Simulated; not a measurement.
Amorphous Si24O48Co, 73 atoms at 2.19 g/cm³, one PBE-relaxed geometry, zone centre. Methods: PBE, scalar-relativistic without spin-orbit coupling; r2SCAN, scalar-relativistic without spin-orbit coupling; HSE06, scalar-relativistic without spin-orbit coupling. Plane waves to 420 eV (r2SCAN 500 eV); exact exchange is cut at the cell's faces. The spin-polarised cell holds a total moment of 3 μB at PBE and HSE06 but 1 μB at r2SCAN, where some local moments point against the others. The r2SCAN spacing thus belongs to another spin state, and its shift against PBE isn't due to the functional alone. The level spacing at the Fermi energy can part levels of unlike spin. At PBE the levels at both edges of the gap are localised (band-tail or defect states), and the nearest spread-out levels lie 5.4 eV apart at the zone centre.

It comes from a melt-quench run on a machine-learned potential (CHGNet), relaxed afterwards by DFT. O atoms were pushed apart under 1.9 Å during the dynamics, to hinder bonds among them. The hot cell started wider than the set density and was brought back towards it in steps. It is the lowest in DFT energy of 2 quenches. It is a model cell: composition and starting density were chosen by hand, and all elements were melted together. No dispersion term was used. Its density started from a set value of 2.27 and ended at 2.19 g/cm³. The quench (nominally 480 K/ps over its main leg) was far faster than any real one, so the model tends to hold more defects than a real film. One small periodic cell is one sample of the glass; other quenches scatter about these values. Volume and shape were free in the relaxation.

The relaxation ran on the zone centre alone. At PBE the level spacing at the Fermi energy is 0.65 eV on a 2×2×2 Γ-centred mesh, and the spacing at the zone centre alone 0.68 eV.

What zone-centre spacing does r2SCAN give in its 1 μB state, roughly?

1.36 eV (+0.68 eV against PBE).

What zone-centre spacing does HSE06 give, roughly?

2.01 eV (+1.33 eV against PBE).

The highest filled and the lowest empty state spread over these numbers of atoms (participation numbers): PBE: 1.2 and 3.0; r2SCAN: 1.3 and 3.2; HSE06: 1.5 and 3.0.
